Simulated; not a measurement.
Start of a relaxation of (Ru,Os) alloy cell Os7Ru (hexagonal close-packed start), prepared with a machine-learned potential:

```xyz
16
Lattice="0.0002 -4.7805 -4.3319 -0.0002 4.7805 -4.3319 5.5202 -0.0002 4.3319" Properties=species:S:1:pos:R:3 pbc="T T T"
Os     1.3782    -0.7883    -3.2489
Os     5.5156     1.5929     1.0830
Os     5.5183    -3.1960     1.0830
Os     4.1405    -0.8078     1.0830
Ru     2.7609     1.6031    -3.2489
Os     2.7588    -3.1912    -3.2489
Ru     1.3825     3.9846    -3.2489
Os     4.1456    -0.7987    -3.2489
Os     2.7556    -1.5884    -1.0952
Os     1.3841     0.8027    -1.0871
Os     1.3841     0.8027    -5.4107
Os     0.0076     3.1834    -5.4177
Os     4.1331     0.7923    -1.0805
Os     4.1333    -3.9882    -1.0855
Os     2.7554     3.1921    -1.0708
Os     0.0078    -1.5971    -5.4121
```

Computed with PBE (plane waves to 420 eV, PAW). Spin–orbit coupling is left out; the runs are not spin-polarised. Its k-point mesh 6×6×6, Fermi–Dirac width 0.05 eV.

Held fixed: nothing of the cell; free forces relaxed under 0.03 eV/Å.

Problem. What does it relax into, and how much energy is released?

Solution. The energy falls by 0.019 eV, and the end has space group Cm, which the start had and the run cannot lower.

```xyz
16
Lattice="0.0001 -4.7643 -4.3388 -0.0001 4.7643 -4.3388 5.5007 -0.0001 4.3388" Properties=species:S:1:pos:R:3 pbc="T T T"
Os     1.3755    -0.7906    -3.2541
Os     5.5000     1.5865     1.0847
Os     5.5013    -3.1796     1.0847
Os     4.1254    -0.7972     1.0847
Ru     2.7502     1.5921    -3.2541
Os     2.7491    -3.1757    -3.2541
Ru     1.3759     3.9737    -3.2541
Os     4.1262    -0.7954    -3.2541
Os     2.7474    -1.5870    -1.0903
Os     1.3779     0.7953    -1.0870
Os     1.3779     0.7953    -5.4212
Os     0.0036     3.1743    -5.4248
Os     4.1219     0.7921    -1.0834
Os     4.1220    -3.9722    -1.0859
Os     2.7473     3.1773    -1.0791
Os     0.0037    -1.5900    -5.4221
```
